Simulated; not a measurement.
F on the (111) surface of silicon (2x2 Si adatom at T4; a constructed slab, bottom: 4 H on 4 bottom sites), one in a cell of 52 Å²: adsorption energies (eV for each) against ½ F2(g) (plane waves, PAW). Structures relaxed with PBE; the other functionals are single points on them, with slab and gas at the same level. No dispersion, zero-point or thermal terms. Rows are starts at which the adsorbate stayed; left out, since it moved away, changed or didn't bind there, or the run didn't converge: bridge Si-Si (span 4.5 Å); over Si at depth 1.3 Å.

Set-up: 38 atoms, 12.9 Å thick at the start with caps and adatoms under the adsorbate (thin: gaps and levels are the slab's own); mesh 3x3x1; 0.01 eV smearing; dipole correction on; 20 atoms held, the rest relaxed; each run with such symmetry as its start has; spin-polarised, no spin-orbit, no U, no dispersion correction.

```tsv
site	PBE	RPBE	r2SCAN
top Si	-4.34	-4.24	-4.71
top Si #2	-4.42	-4.32	-4.79
```

RPBE moves the energies by 0.10 eV on average against PBE and puts 'top Si #2' lowest, as PBE does. r2SCAN moves the energies by -0.37 eV on average against PBE and puts 'top Si #2' lowest, as PBE does.

The program is a code for electronic structure.
